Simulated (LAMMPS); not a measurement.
Uniaxial tests with the axis varied; first case: a wire of SiC (zinc blende), 30 Å across along [001] of the conventional cell, 6153 atoms, pulled at 1e+09 /s and 300 K to an engineering strain of 0.35.

Model: classical MD, pair style tersoff, file SiC_Erhart-Albe.tersoff (LAMMPS).

```tsv
axis	first peak stress	Young's modulus	strain there
001	-	280 GPa	-
110	70 GPa	430 GPa	0.28
111	90 GPa	480 GPa	0.27
```

A dash means that the wire had not yielded by the end of the pull, at a strain of 0.35.

Caution: the potential's cutoff function between first and second neighbours stiffens stretched bonds, which raises strength and failure strain.

Caution: nuclei are classical, which matters for such light atoms.
